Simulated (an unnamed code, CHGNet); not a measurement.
# PbF₄ (I4/mmm, No. 139): properties by level of theory

```json
[
 {"level (code)": "CHGNet-r²SCAN (CHGNet)", "lattice constant a (Å)": "4.310", "lattice parameter c (Å)": "7.797"},
 {"level (code)": "PBE (unnamed code)", "lattice constant a (Å)": "4.379", "lattice parameter c (Å)": "…"},
 {"level (code)": "PBEsol (unnamed code)", "lattice constant a (Å)": "…", "lattice parameter c (Å)": "…"},
 {"level (code)": "PBE-D3(BJ) (unnamed code)", "lattice constant a (Å)": "…", "lattice parameter c (Å)": "8.227"}
]
```

Task: Complete the blanks.

Result: 
- PBE (unnamed code), lattice parameter c (Å): 8.945
- PBEsol (unnamed code), lattice constant a (Å): 4.317
- PBEsol (unnamed code), lattice parameter c (Å): 8.336
- PBE-D3(BJ) (unnamed code), lattice constant a (Å): 4.355

The unnamed code's density-functional and Hartree–Fock values are scalar-relativistic unless marked +SOC, with PAW data made under PBE.

Computed values are for the static lattice.
